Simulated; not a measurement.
WC: transverse stress against strain

WC (WC type, P-6m2, 10.526 Å³/atom at rest, c along z) under a strain ε along a direction in the basal plane (axis x), the other axes held. PBE in a plane-wave DFT program (PAW, default set), 420 eV, 23×23×20 Γ-centred mesh, Fermi-Dirac smearing 0.10 eV; ions are relaxed within the symmetry of each cell. Stress is positive for a compressed cell.

Here s stands for strain and y for stress zz.

| strain (%) | stress zz (GPa) |
|---|---|
| -3.00 | ? |
| -1.50 | 2.65 |
| -1.00 | 1.74 |
| -0.50 | 0.86 |
| 0.00 | 0.00 |
| 0.50 | -0.84 |
| 1.00 | -1.66 |
| 1.50 | -2.46 |

The 7 complete rows are fitted with a straight line, y against s. Means: s 0, y 0.041. About the means, the sum of products is -11.915 and the sum of squares of s is 7.0000; the slope is their ratio. Least squares gives y = 0.041 - 1.7021·s. Residuals (row less fit): 0.056, -0.003, -0.032, -0.041, -0.030, 0.001, 0.052; standard error 0.043 (degrees of freedom: 5). The slope gives the elastic constant C13 = 170 ± 1.6 GPa.

Task: Predict the withheld y at s = -3.00 from the fit, and compare with the calculation.

Result: y = 0.041 - 1.7021 × (-3.0) = 5.147 GPa. The calculation gives 5.49 GPa, 0.343 GPa above the prediction (4.3 % of the range of y in the table). The row lies outside the fitted rows, so this is an extrapolation. From the scatter of the fitted rows alone, a prediction at this place has a standard error of 0.068 GPa, so the miss is 5.0 times that.

One order more, fitted to all 13 runs of the series, follows each within 0.01, so the miss is the next term of a smooth law. In a metal these values are sensitive to mesh and smearing; energies are taken to zero smearing, stresses follow the free energy. Rows are the converged runs of the series near zero and its far end; series whose fitted rows scatter by over a few per cent of the range, as at a crossing or softening among them, aren't shown in this form. Most that stay on the fit to the last digits aren't either.
